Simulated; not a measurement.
## LiF, response to strain

Take LiF in the rock salt structure (space group Fm-3m, No. 225; a = 4.068 Å) as the base. Axes: x, y, z lie along the cube axes.

Strains are applied to the cell and any free atomic positions relax; under biaxial strain the out-of-plane vector relaxes too.

Level of theory: DFT with PBE, PAW potentials and a 420 eV plane-wave cutoff, scalar-relativistic without spin-orbit coupling.

Candidates:
(a) biaxial strain +2.50 %, plane normal [001], relaxed out of plane
(b) biaxial strain +0.50 %, plane normal [001], relaxed out of plane
(c) biaxial strain +3.00 %, plane normal [001], relaxed out of plane

Before the change:

```
Quantity   Result
--------  -------
Band gap  8.83 eV
```

Task: Order them by band gap, highest first.

Result: (b) biaxial strain +0.50 %, plane normal [001], relaxed out of plane (8.77 eV), (a) biaxial strain +2.50 %, plane normal [001], relaxed out of plane (8.54 eV), (c) biaxial strain +3.00 %, plane normal [001], relaxed out of plane (8.48 eV)

Gaps are read on the SCF mesh and a high-symmetry path. Whether these cells are dynamically stable was not tested.
